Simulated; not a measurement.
The parent structure is CaO in the rock salt structure (space group Fm-3m, No. 225; a = 4.767 Å). Axes: x, y, z lie along the cube axes.

Level of theory: PBEsol (PAW; 420 eV plane waves; no spin-orbit coupling).

Before the change:

Valley order: X along ⟨100⟩ 3.54 eV; Γ 4.78 eV
Pressure: 0.01 GPa

One thing is altered: the symmetric strain tensor [-0.0071 0.0075 0.0153; 0.0075 -0.0173 0.0090; 0.0153 0.0090 -0.0043]; the atoms relax in the strained cell.

Question: What does the calculation give for the valley order and pressure after the change?

Answer: The valley order (the lowest conduction-band minima on the path, energy above the VBM, named in the base's zone) goes from X along ⟨100⟩ 3.54 eV; Γ 4.78 eV to X along [010] 3.45 eV; X along [100] 3.49 eV; X along [001] 3.49 eV; Γ 4.95 eV; the pressure (mean of the normal stresses, compression positive) rises by 3.59 GPa (0.01 GPa → 3.60 GPa).

The levels and masses belong to the bands next to the band gap. No phonon test of stability was made. The base started in Cmce and relaxed to Fm-3m at this level.
